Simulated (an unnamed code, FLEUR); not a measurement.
An unnamed-code input for a self-consistent single point of P (P1, 4 atoms in the cell) (DFT, PBE, plane waves, default PAW files):

Unnamed-code input:
```yaml
crystal:
  lattice:
    - [1.65500000, -5.24000000, 0.00000000]
    - [1.65500000, 5.24000000, 0.00000000]
    - [0.00000000, 0.00000000, 4.38000000]
  atoms:
    - { symbol: P, position_ang: [1.65112234, 4.19035988, 4.02012606] }
    - { symbol: P, position_ang: [1.65083768, 1.07508556, 1.80096402] }
    - { symbol: P, position_ang: [1.62948983, -1.07352928, 2.56282122] }
    - { symbol: P, position_ang: [1.68855016, -4.19191616, 0.37609308] }
kpoints:
  mp_grid: { grid: [5, 5, 4] }
hamiltonian:
  xc: pbe
  pseudopotentials: { kind: paw }
scf:
  occupations: { method: fermi_dirac, width: 0.0015 Ry }
output:
  forces: true
  eigenvalues: true
  stress: true
```

**Question.** Translate this input to FLEUR.

**Answer.** One input that does it (others would too):

Input of the input generator:

```
P
&input film=f /
0.3011749142 -0.9535689126 0.0000000000
0.3011749142 0.9535689126 0.0000000000
0.0000000000 0.0000000000 0.7970671445
10.3843201705
1.0 1.0 1.0

4
15 0.0989850000 0.8986720000 0.9178370000
15 0.3961580000 0.6013270000 0.4111790000
15 0.5947290000 0.3898570000 0.5851190000
15 0.9101280000 0.1101440000 0.0858660000

&comp jspins=1 /
&kpt div1=5 div2=5 div3=4 gamma=t /
&end /
```

```xml
<?xml version="1.0" encoding="UTF-8" standalone="no"?>
<fleurInput fleurInputVersion="0.39">
   <comment>
      P                                                                                                   
   </comment>
   <calculationSetup>
      <cutoffs Kmax="4.3" Gmax="17.2" GmaxXC="17.2" numbands="0"/>
      <scfLoop itmax="80" minDistance="0.00001" maxIterBroyd="15" imix="Anderson" alpha="0.05" precondParam="0.0" spinf="2.0"/>
      <coreElectrons ctail="T" frcor="F" kcrel="0" coretail_lmax="0"/>
      <xcFunctional name="pbe" relativisticCorrections="F"/>
      <magnetism jspins="1"/>
      <soc l_soc="F" theta="0.0" phi="0.0" spav="F"/>
      <expertModes spex="0" secvar="F"/>
      <geometryOptimization l_f="T" forcealpha="1.0" forcemix="BFGS" epsdisp="0.00001" epsforce="0.00001"/>
      <ldaU l_linMix="F" mixParam="0.05" spinf="1.0"/>
   </calculationSetup>
   <cell>
      <bzIntegration valenceElectrons="20.0" mode="hist" fermiSmearingEnergy="0.00073499">
         <kPointListSelection listName="default-1"/>
         <!-- k-points included here -->
         <xi:include xmlns:xi="http://www.w3.org/2001/XInclude" href="kpts.xml"> </xi:include>
      </bzIntegration>
      <!-- symmetry operations included here -->
      <xi:include xmlns:xi="http://www.w3.org/2001/XInclude" href="sym.xml"> </xi:include>
      <bulkLattice scale="1.0">
         <bravaisMatrix>
            <row-1>    3.1274967363756669    -9.9021648930739321     0.0000000000000000</row-1>
            <row-2>    3.1274967363756669     9.9021648930739321     0.0000000000000000</row-2>
            <row-3>    0.0000000000000000     0.0000000000000000     8.2770004258741885</row-3>
         </bravaisMatrix>
      </bulkLattice>
   </cell>
   <atomSpecies>
      <species name="Phosphorous (P)" element="P" atomicNumber="15">
         <mtSphere radius="1.87" gridPoints="659" logIncrement="0.017"/>
         <atomicCutoffs lmax="8" lnonsphr="6"/>
         <electronConfig flipSpins="F">
            <coreConfig>(1s1/2) (2s1/2) (2p1/2) (2p3/2)</coreConfig>
            <valenceConfig>(3s1/2) (3p1/2) (3p3/2)</valenceConfig>
            <stateOccupation state="(3p1/2)" spinUp="0.5" spinDown="0.5"/>
            <stateOccupation state="(3p3/2)" spinUp="1.0" spinDown="1.0"/>
         </electronConfig>
         <energyParameters s="3" p="3" d="3" f="4"/>
      </species>
   </atomSpecies>
   <atomGroups>
      <atomGroup species="Phosphorous (P)">
         <relPos label="                   1">.0989850000 -.1013280000 -.0821630000</relPos>
         <force calculate="T" relaxXYZ="TTT"/>
      </atomGroup>
      <atomGroup species="Phosphorous (P)">
         <relPos label="                   2">.3961580000 -.3986730000 .4111790000</relPos>
         <force calculate="T" relaxXYZ="TTT"/>
      </atomGroup>
      <atomGroup species="Phosphorous (P)">
         <relPos label="                   3">-.4052710000 .3898570000 -.4148810000</relPos>
         <force calculate="T" relaxXYZ="TTT"/>
      </atomGroup>
      <atomGroup species="Phosphorous (P)">
         <relPos label="                   4">-.0898720000 .1101440000 .0858660000</relPos>
         <force calculate="T" relaxXYZ="TTT"/>
      </atomGroup>
   </atomGroups>
   <output dos="F" band="F" slice="F">
      <checks vchk="F" cdinf="F"/>
      <bandDOS minEnergy="-.5*Htr" maxEnergy="0.5*Htr" sigma="0.015" storeEVData="T"/>
      <vacuumDOS vacdos="F" integ="F" star="F" nstars="0" locx1="0.0" locy1="0.0" locx2="0.0" locy2="0.0" nstm="0" tworkf="0.0"/>
      <unfoldingBand unfoldBand="F" supercellX="1" supercellY="1" supercellZ="1"/>
      <plotting iplot="0" polar="F">
         <plot TwoD="T" vec1="  1.0  0.0  0.0" vec2="  0.0  1.0  0.0" vec3="  0.0  0.0  1.0" zero="  0.0  0.0  0.0" file="plot"/>
      </plotting>
      <chargeDensitySlicing numkpt="0" minEigenval="0.0" maxEigenval="0.0" nnne="0" pallst="F"/>
      <specialOutput eonly="F"/>
      <magneticCircularDichroism mcd="F" energyLo="-10.0" energyUp="0.0"/>
   </output>
  <!-- We include the file relax.xml here to enable relaxations (see documentation) -->
  <xi:include xmlns:xi="http://www.w3.org/2001/XInclude" href="relax.xml"> <xi:fallback/> </xi:include>
</fleurInput>
```

Basis settings and potentials, where a program has them, do not carry over. This input uses DFT, PBE, all-electron FLAPW (FLEUR), scalar-relativistic valence. The width in Ry is rounded to four decimals.

The starting cell has typed, rounded lattice constants, without a prior relaxation at this level. Its atoms were displaced at random from the sites of space group no. 64.
